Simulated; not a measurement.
**One structure in several materials: (11-20) film, 9 layers, bare**

Calculation: PBE (plane waves to 420 eV, PAW).

Model cells with vacuum, each cut from its own PBE crystal and relaxed in the symmetry of the start; in-plane lattice held, smallest surface cell. Spin was allowed only where a name says so.

Scalar-relativistic, no spin-orbit coupling.

```csv
material,gap (eV)
GaN (wurtzite),1.68
AlN (wurtzite),[?]
"BN (wurtzite, the less common polytype)",[?]
"SiC (wurtzite, 2H)",1.65
```

### Question
Fill in the missing entries.

### Answer

- AlN (wurtzite), gap (eV): 3.10
- BN (wurtzite, the less common polytype), gap (eV): 4.00
